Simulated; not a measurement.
This concerns the reaction energy. Reaction: Ba (bcc) + H2O (gas) → BaH2O (P1). Negative: the products are lower in energy.

BaH2O (P1), 32 atoms in the cell; this is a structure built by hand that this text hasn't matched to a measured one, k-point mesh 5×5×5 on the run's own vectors.
```yaml
crystal:
  lattice:
    - [7.12492, -0.59144, -0.43446]
    - [-0.67094, 8.40219, 0.02153]
    - [-0.49286, 0.02153, 8.39959]
  atoms:
    - { symbol: Ba, position: [0.25637, 0.28603, 0.02032] }
    - { symbol: Ba, position: [0.77020, 0.99816, 0.18544] }
    - { symbol: O, position: [0.64296, 0.26021, 0.98506] }
    - { symbol: O, position: [0.39651, 0.99547, 0.24656] }
    - { symbol: H, position: [0.00685, 0.02147, 0.97536] }
    - { symbol: H, position: [0.00404, 0.27170, 0.23507] }
    - { symbol: Ba, position: [0.20306, 0.29386, 0.51416] }
    - { symbol: Ba, position: [0.76197, 0.96742, 0.71501] }
    - { symbol: O, position: [0.57029, 0.20360, 0.53898] }
    - { symbol: O, position: [0.38418, 0.02221, 0.77060] }
    - { symbol: H, position: [0.97057, 0.01545, 0.47180] }
    - { symbol: H, position: [0.99595, 0.25870, 0.74672] }
    - { symbol: Ba, position: [0.24513, 0.82024, 0.99177] }
    - { symbol: Ba, position: [0.78873, 0.50075, 0.18474] }
    - { symbol: O, position: [0.62801, 0.74543, 0.98997] }
    - { symbol: O, position: [0.45316, 0.43524, 0.30145] }
    - { symbol: H, position: [0.05012, 0.52480, 0.97115] }
    - { symbol: H, position: [0.00619, 0.77633, 0.22151] }
    - { symbol: Ba, position: [0.22009, 0.81118, 0.49210] }
    - { symbol: Ba, position: [0.76448, 0.47029, 0.72468] }
    - { symbol: O, position: [0.55280, 0.70012, 0.55586] }
    - { symbol: O, position: [0.36654, 0.50177, 0.77700] }
    - { symbol: H, position: [0.99070, 0.52307, 0.47790] }
    - { symbol: H, position: [0.00379, 0.75289, 0.72836] }
    - { symbol: H, position: [0.56406, 0.17891, 0.91176] }
    - { symbol: H, position: [0.45140, 0.07014, 0.33501] }
    - { symbol: H, position: [0.56216, 0.27745, 0.44777] }
    - { symbol: H, position: [0.43307, 0.09983, 0.69152] }
    - { symbol: H, position: [0.54404, 0.66666, 0.91718] }
    - { symbol: H, position: [0.47827, 0.53268, 0.36971] }
    - { symbol: H, position: [0.48016, 0.63779, 0.63546] }
    - { symbol: H, position: [0.23993, 0.52669, 0.78906] }
```

Ba (bcc, Im-3m), 1 atom in the cell, k-point mesh 18×18×18 on the run's own vectors. Conventional cell: a = 5.0200 Å, b = 5.0200 Å, c = 5.0200 Å, α = 90.00°, β = 90.00°, γ = 90.00°.

An isolated H2O molecule (singlet) in a box of 11 × 13 × 13 Å.

All numbers come from an electronic-structure code, plane waves with PAW, the program's default PAW set, cutoff 420 eV, 500 eV for r2SCAN. The structures are at rest with PBE; other levels are single points on them. HSE06 runs on coarser k-point meshes, mended by the PBE difference between the two meshes. Some cells are metallic or hold partly filled levels, where a hybrid on a coarse mesh is less sure. Neutral cells; Fermi-Dirac smearing of at most 0.10 eV in the solids, energies taken to zero width. The lattices are those relaxed with PBE, so at other levels the solids can be strained, which adds to the spread. Larger cells are relaxed on a coarser mesh till forces fall under 0.03 eV/Å, which some starts already meet. A dispersion term (D3(BJ), or D4 for r2SCAN) was computed beside these levels and is taken off wherever the name lacks it. Nuclei at rest; no vibrational terms. Cells are local rest points, mostly with their start's symmetry. The runs are scalar-relativistic, without spin-orbit coupling.

### Question
Give the value at the level r2SCAN.

### Answer
-3.06 eV, for Ba (bcc) + H2O (gas) → BaH2O (P1).

### Question
List the value at the remaining levels and say how far they part.

### Answer
| Method | value (eV) | less r2SCAN |
|---|---|---|
| HSE06 | -2.67 | 0.39 |

The levels shown span 0.39 eV, from r2SCAN (-3.06) to HSE06 (-2.67).
